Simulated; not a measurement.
rock salt SrTe, (001) cell, on its own PBE lattice.

```
CELL_PARAMETERS angstrom
      4.75176     0.00000     0.00000
      0.00000     4.75176     0.00000
      0.00000     0.00000     6.72000
ATOMIC_POSITIONS crystal
  Sr 0.00000 0.00000 0.00000
  Te 0.50000 0.50000 0.00000
  Sr 0.50000 0.50000 0.50000
  Te 0.00000 0.00000 0.50000
```

Values marked by level come from PBE (plane waves to 420 eV, PAW); r2SCAN (plane waves to 500 eV, PAW); PBE with spin-orbit coupling (plane waves to 420 eV, PAW); HSE06 (plane waves to 420 eV, PAW); HSE06 with spin-orbit coupling (plane waves to 420 eV, PAW). Geometries and values that name no level are of the first. Values not marked SOC have no spin–orbit coupling. Its k-point mesh 7×7×5, Fermi–Dirac width 0.01 eV. HSE06 ran on meshes of its own (4×4×3); its edges and gaps are taken over the mesh and over extra points off it, mostly where PBE has its edges.

All levels ran on one geometry.

```json
[
 {"level": "PBE", "mesh": "7×7×5", "gap (eV)": "1.79", "valence edge over the mean potential (eV)": "2.03", "conduction edge (eV)": "3.82"},
 {"level": "r2SCAN", "mesh": "7×7×5", "gap (eV)": "2.19", "valence edge over the mean potential (eV)": "1.80", "conduction edge (eV)": "3.99"},
 {"level": "HSE06", "mesh": "4×4×3", "gap (eV)": "2.51", "valence edge over the mean potential (eV)": "1.54", "conduction edge (eV)": "4.04"},
 {"level": "PBE+SOC", "mesh": "7×7×5", "gap (eV)": "1.51", "valence edge over the mean potential (eV)": "2.31", "conduction edge (eV)": "3.82"},
 {"level": "HSE06+SOC", "mesh": "4×4×3", "gap (eV)": "2.21", "valence edge over the mean potential (eV)": "1.84", "conduction edge (eV)": "4.04"}
]
```
